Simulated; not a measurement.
Functionals compared on H2O on the 1x1 (0001) surface of hcp Co, ferromagnetic, one in a 2x2 cell, started at the site 'top Co', in the program (plane waves, PAW). The structure was relaxed with PBE; the other rows are single points on it, each with its references at the same level. Cutoff 420 eV.

Model: 19-atom slab, 6.0 Å thick at the start under the adsorbate (thin: gaps and levels are the slab's own), 7x7x1 mesh, Fermi-Dirac 0.1 eV, dipole correction, 8 atoms held, the rest relaxed; no symmetry held; spin-polarised, no spin-orbit, no U, no dispersion correction. At the end it is bonded to Co. In PBE it is, or lies within 0.03 eV of, the lowest of the starts that converged. These notes are the PBE run's. Adsorption energies are against H2O(g). A negative adsorption energy means that the adsorbate is more stable on the surface than in its reference.

| functional | adsorption energy (eV) | work function of the top face (eV) | change of the work function (eV) | magnetic moment of the cell (μB) | rough cost of the single point |
|---|---|---|---|---|---|
| PBE | -0.22 | 4.01 | -0.97 | 26.75 | – |
| RPBE | -0.01 | 3.88 | -0.93 | 26.94 | very roughly 12 core-minutes |

The program is an electronic-structure code.
